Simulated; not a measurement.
Consider LiBr in the rock salt structure (space group Fm-3m, No. 225; a = 5.5111 Å). Axes: x, y, z lie along the cube axes.

Computed with PBE, PAW, 420 eV (no spin-orbit coupling).

Strains are applied to the cell and any free atomic positions relax.

One change was made to it. Results:

The pressure (mean of the normal stresses, compression positive) goes from zero to -8.3 kbar; the energy increases by 3.4 meV/atom; the band gap drops by 0.21 eV, from 4.91 eV to 4.70 eV.

Q: Which change produced these results?
A) strain tensor (xx, yy, zz, yz, xz, xy) = (+0.26, +0.94, −0.49, +0.05, −0.64, −0.42) %
B) isotropic strain +3.87 %
C) uniaxial strain ε_zz = +2.31 %
D) uniaxial strain ε_xx = +3.82 %

A: D, uniaxial strain ε_xx = +3.82 %. For comparison, the band gap in the other runs: isotropic strain +3.87 % gives 4.47 eV; strain tensor (xx, yy, zz, yz, xz, xy) = (+0.26, +0.94, −0.49, +0.05, −0.64, −0.42) % gives 4.84 eV; uniaxial strain ε_zz = +2.31 % gives 4.78 eV.

Whether these cells are dynamically stable was not tested.
